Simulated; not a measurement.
Formation energies of neutral defects against the elements (graphite for carbon, diatomic gases, S8), in HfSiO4 (I4_1/amd) (eV), each at one geometry relaxed with PBE and evaluated with PBE, r2SCAN. Details: 96-site cell; 2×2×2 shifted k-points; charged states image-corrected; no spin–orbit coupling; no Hubbard U; not converged in cell size; flagged in the runs: for some of the defects a doubtful potential alignment, a host whose relaxation on this sampling wasn't shown to rest, a strain field that reaches the edge of the cell. The rows are drawn at random from this host's settled ones; left out are rows whose spin state changes with the functional.

```tsv
defect	PBE	r2SCAN
Hf on the Si site	0.79	0.44
Ti on the Hf site	2.50	2.88
O vacancy	5.62	6.30
C on the O site	8.70	8.79
N on the O site	5.25	5.24
Si on the Hf site	6.62	7.36
```

PBE less r2SCAN: over the 6 rows with both numbers, mean -0.25 eV, median -0.23 eV, mean size 0.37 eV, from -0.74 to 0.35 eV.
